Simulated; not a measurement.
## Effect of uniaxial stress, 1 GPa tension along z on PtSe2

Take PtSe$_{2}$ in the CdI2 type structure (space group P-3m1, No. 164; a = 3.735 Å, c = 5.207 Å; layered, stacked along the Cartesian z axis; relaxed with 0.1 eV smearing) as the base. Axes: x lies along a and z along c of the hexagonal cell.

It is then changed as follows: uniaxial stress, 1 GPa tension along z, with the cell and atoms free to relax against it.

All numbers come from r2SCAN+rVV10 (plane waves to 500 eV, PAW, no SOC). Settings: 18×18×11 k-points, 0.1 eV Fermi–Dirac smearing.

The space group is still P-3m1 (No. 164) and the shortest interatomic distance falls by 0.009 bohr (4.754 bohr → 4.745 bohr). The energy goes up by 7.1 meV/atom and the band gap changes from zero to 0.46 eV (an upper bound: an edge found on the path is not a true extremum; the changed cell). The strain response (xx, yy, zz) amounts to (−1.00, −1.00, +9.73) %.

Spin-orbit coupling, missing from the scalar runs, can matter with Pt. Stability under load was not tested beyond the relaxation. All final runs are without spin polarisation. The zero or small gap of PtSe2 can change with the level of theory.

The program is a code for electronic structure.
